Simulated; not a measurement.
The parent structure is GeO2 in the rutile structure (space group P4_2/mnm, No. 136).

```xyz
6
Lattice="4.4875 0.0000 0.0000 0.0000 4.4875 0.0000 0.0000 0.0000 2.9050" Properties=species:S:1:pos:R:3 pbc="T T T"
Ge     0.0000     0.0000     0.0000
Ge     2.2438     2.2438     1.4525
O      1.3783     1.3783     0.0000
O      3.6221     0.8654     1.4525
O      0.8654     3.6221     1.4525
O      3.1092     3.1092     0.0000
```

Cartesian axes are those of the cell as printed.

Method: PBE, PAW, 420 eV (spin-orbit coupling left out).

Strains are applied to the cell and any free atomic positions relax; under biaxial strain the out-of-plane vector relaxes too.

One change was made to it. Results:

| quantity | base | after |
|---|---|---|
| pressure (mean of the normal stresses, compression positive) | 0.0 kbar | 2.8 kbar |
| gap character | direct at Γ | direct at Γ |

Q: What was done to the base?
A. strain tensor (xx, yy, zz, yz, xz, xy) = (−1.71, +0.39, +0.07, −1.52, −0.14, −0.37) %
B. biaxial strain −2.06 %, plane normal [001], relaxed out of plane
C. strain tensor (xx, yy, zz, yz, xz, xy) = (+0.87, −0.03, +0.87, −0.97, −0.07, +1.81) %
D. tensor shear ε_xz = −2.05 %
E. isotropic strain −0.13 %

A: D, tensor shear ε_xz = −2.05 %. For comparison, the pressure in the other runs: biaxial strain −2.06 %, plane normal [001], relaxed out of plane gives 48.0 kbar; strain tensor (xx, yy, zz, yz, xz, xy) = (+0.87, −0.03, +0.87, −0.97, −0.07, +1.81) % gives -32.6 kbar; isotropic strain −0.13 % gives 8.4 kbar; strain tensor (xx, yy, zz, yz, xz, xy) = (−1.71, +0.39, +0.07, −1.52, −0.14, −0.37) % gives 25.0 kbar.

No phonon test of stability was made. k-point labels follow each cell's own Brillouin zone.
